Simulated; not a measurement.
Li, alloy series

The parent structure is Li in the bcc (W type) structure (space group Im-3m, No. 229).

```
Li
1.0
   -1.71726     1.71726     1.71726
    1.71726    -1.71726     1.71726
    1.71726     1.71726    -1.71726
Li
1
Cartesian
  0.00000   0.00000   0.00000
```

The other end (x = 1) is Na in the bcc (W type) structure (space group Im-3m, No. 229): 36.25 Å³/atom, gap zero.

Na replaces a fraction x of Li; each row is one arrangement (x, atoms in the cell, starting space group or random), fully relaxed.

Level of theory: PBEsol/PAW, scalar-relativistic without spin-orbit coupling, earlier PAW set.

Notes on the quantities. mixing energy: to 0.01 eV only: unlike meshes or grids; deviation of the volume from the linear: Vegard-type) interpolation.

```json
[
 {"case": "base", "mixing energy": "–", "deviation of the volume from the linear": "–", "density": "0.57 g/cm³"},
 {"case": "x(Na) = 0.25, 4 atoms, Cmmm", "mixing energy": "+0.02 eV/atom", "deviation of the volume from the linear": "-0.6 %", "density": "0.75 g/cm³"},
 {"case": "x(Na) = 0.25, 4 atoms, P2/m", "mixing energy": "+0.02 eV/atom", "deviation of the volume from the linear": "-0.3 %", "density": "0.75 g/cm³"},
 {"case": "x(Na) = 0.333, 3 atoms, I4/mmm", "mixing energy": "+0.03 eV/atom", "deviation of the volume from the linear": "[?]", "density": "0.80 g/cm³"},
 {"case": "x(Na) = 0.5, 4 atoms, P2_1/m", "mixing energy": "[?]", "deviation of the volume from the linear": "-0.3 %", "density": "0.88 g/cm³"},
 {"case": "x(Na) = 0.75, 4 atoms, Immm", "mixing energy": "+0.03 eV/atom", "deviation of the volume from the linear": "[?]", "density": "0.98 g/cm³"},
 {"case": "x(Na) = 0.75, 4 atoms, R-3m", "mixing energy": "+0.03 eV/atom", "deviation of the volume from the linear": "[?]", "density": "0.98 g/cm³"}
]
```

Problem. Complete the table.

Solution. 
- x(Na) = 0.333, 3 atoms, I4/mmm, deviation of the volume from the linear: -0.7 %
- x(Na) = 0.5, 4 atoms, P2_1/m, mixing energy: +0.05 eV/atom
- x(Na) = 0.75, 4 atoms, Immm, deviation of the volume from the linear: -0.1 %
- x(Na) = 0.75, 4 atoms, R-3m, deviation of the volume from the linear: -0.2 %

Each cell is one ordered arrangement of few atoms, which overstates ordering effects compared with a random alloy. Stability against distortions was not tested. Under x(Na) = 0.25, 4 atoms, Cmmm, x(Na) = 0.25, 4 atoms, P2/m and x(Na) = 0.333, 3 atoms, I4/mmm the cell changed shape so far that it is another structure.
